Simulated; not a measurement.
Most stable of the computed structures of the (100) surface of germanium against the chemical potentials. Δμ(H) counts from half an H2 molecule at 0 K. Candidates: 1 pair of surface atoms bonded, H on every dangling bond; 1 pair of surface atoms bonded, no caps; unpaired: 0 pairs of surface atoms bonded, H on every dangling bond; 1 pair of surface atoms bonded, H on 1 of 2 dangling bonds, none on a paired Ge at depth 0.0 Å; unpaired: 0 pairs of surface atoms bonded, no caps. Reservoirs: Ge: germanium. These are constructed structures in small cells; real faces may alloy, dewet or reconstruct in larger ones, and not all known structures of the face are among them. Slabs of about 17 Å, Fermi-Dirac smearing of 0.025 eV. Bottom of the slabs: built like the top, H on every dangling bond, free. Relaxed from the named starts with such symmetry as they have, on meshes of like density; energies extrapolated to zero smearing; spin only where a row says so; no spin-orbit coupling, no U. Brackets mark spin-polarised runs, whose order is one that fits the cell.

Method: PBE (plane waves to 420 eV, PAW).

```tsv
Δμ(H) (eV)	lowest structure
-2.0	1 pair of surface atoms bonded, no caps
-1.5	(withheld)
-1.0	(withheld)
-0.5	1 pair of surface atoms bonded, H on every dangling bond
0.0	1 pair of surface atoms bonded, H on every dangling bond
```

**Question.** Fill in the missing entries.

**Answer.** 
- -1.5, lowest structure: 1 pair of surface atoms bonded, no caps
- -1.0, lowest structure: 1 pair of surface atoms bonded, no caps
